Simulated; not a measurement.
**Effect of Se → Br on ZrGeSe**

Consider ZrGeSe (space group P4/nmm, No. 129; a = 3.6827 Å, c = 8.2580 Å).

Modification: Br takes the place of Se on all its sites; the structure is relaxed again.

Calculations: plane-wave PAW DFT at the PBEsol level (unnamed code 420 eV), scalar-relativistic without spin-orbit coupling. Γ-centred 13×13×5 mesh, Fermi–Dirac width 0.05 eV, for the changed cell.

```json
{
  "volume_per_atom": "21.31 Å³ (base 18.67 Å³)",
  "density": "6.33 g/cm³ (base 7.20 g/cm³)",
  "lattice_parameter_a": "361.3 pm (base 368.3 pm)",
  "c/a ratio": "2.712 (base 2.242)",
  "space_group": "P4/nmm (No. 129) (base P4/nmm (No. 129))",
  "band_gap": "zero (base zero)"
}
```

Whether these cells are dynamically stable was not tested. As relaxed here, ZrGeBr is a hypothetical phase, not in the database extracts checked. All final runs are without spin polarisation. ZrGeBr changed shape or symmetry markedly on relaxing and may have left the parent's structure type. ZrGeBr is a metal with a higher density of states at the Fermi level than ZrGeSe. ZrGeSe is a semimetal: its filled and empty bands overlap in energy.
